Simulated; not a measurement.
Take Tl in the hcp (Mg type) structure (space group P6_3/mmc, No. 194; a = 3.476 Å, c = 5.472 Å; relaxed with 0.1 eV smearing) as the base. Axes: x lies along a and z along c of the hexagonal cell.

Computed with PBEsol (plane waves to 420 eV, PAW, no SOC).

The change: the cell is scaled by 1.0250 in all directions, atoms relaxed at fixed cell.

Q: Predict the stress tensor and what it implies for the stiffness.

A: Stress of the strained cell less that of the base (GPa, compression positive):
```
   -2.1     0.0     0.0
    0.0    -2.1     0.0
    0.0     0.0    -2.4
```

Then B = −ΔP/(ΔV/V₀) with ΔV/V₀ = 0.0769 gives secant stiffness values (nonlinear terms included at this strain): B (at held cell shape, above the free-shape value) ≈ 29 GPa.

As a check, the harmonic strain energy −½ V₀ Δσ:ε is 15 meV/atom; the computed energy rise is 16 meV/atom.

No phonon test of stability was made.

The program is a quantum-chemistry and plane-wave code.
